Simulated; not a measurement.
The parent structure is TlPt (space group P6/mmm, No. 191; a = 6.275 Å, c = 4.053 Å).

Levels (PAW): PBEsol (420 eV, no SOC); PBEsol+SOC (420 eV, with spin-orbit coupling).

The geometry is relaxed with PBEsol.

- PBEsol pressure: 0.0 GPa

Predict the pressure from PBEsol+SOC.

The pressure goes from zero to -0.6 GPa.

Single points use the geometry relaxed with PBEsol. The spin-orbit shifts are approximate. Whether these cells are dynamically stable was not tested. The runs without spin-orbit coupling are not spin-polarised.
